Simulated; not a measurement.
**A computed series for WC: element substitutions**

The parent structure is WC (space group P-6m2, No. 187; a = 2.898 Å, c = 2.828 Å).

Each row replaces one element on all its sites; cell and atoms are relaxed.

Level of theory: plane-wave PAW DFT at the PBEsol level (unnamed code 420 eV), without spin-orbit coupling.

| case | volume per atom | c/a ratio |
|---|---|---|
| base | 10.29 Å³ | 0.976 |
| W → Ta | 11.31 Å³ | 0.946 |
| C → Si | 14.66 Å³ | 1.130 |
| C → Ir | 17.65 Å³ | 0.696 |
| C → Pb | 19.49 Å³ | 1.402 |

Stability against distortions was not tested. As relaxed here, WSi and PbW are hypothetical phases, not in the database extracts checked. For TaC and IrW in this form, whether it has been made was not checked. All final runs are without spin polarisation. An odd electron count without spin: TaC and IrW. IrW and PbW changed shape or symmetry markedly on relaxing and may have left the parent's structure type. TaC, IrW and PbW have a higher density of states at the Fermi level than WC, and these runs without spin do not rule out magnetism.
